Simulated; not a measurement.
Data:

```
CELL_PARAMETERS angstrom
      3.95877     0.00000     0.00000
      0.00000     3.95877     0.00000
      0.00000     0.00000     3.97758
ATOMIC_POSITIONS crystal
  Ba 0.50000 0.50000 0.50000
  Ti 0.00000 0.00000 0.00000
  O  0.50000 0.00000 0.00000
  O  0.00000 0.50000 0.00000
  O  0.00000 0.00000 0.50000
```

The numbers are results of PBEsol with spin-orbit coupling, rigid bands (plane waves, PAW), not measurements. Condition of this run: biaxial stress xx = yy = 1 GPa (compression positive) (the target of the relaxation). Cell: cell and atoms relaxed with PBEsol, then loaded as said.

### Question
What conductivity effective mass do dilute holes have at 300 K?

### Answer
1.70 (x), 1.70 (y), 2.2 (z) mₑ.

### Question
What conductivity effective mass do dilute electrons have at 300 K?

### Answer
0.72 (x), 0.72 (y), 0.63 (z) mₑ.

### Question
And the band gap?

### Answer
1.80 eV at this level; semilocal functionals usually fall short of the measured gap.

Rigid bands, one relaxation time for all states, no polarons.

BaTiO3 under load (space group P4/mmm) is not the form stable at room temperature and pressure; it is a metastable, high-pressure, high- or low-temperature or hypothetical form.
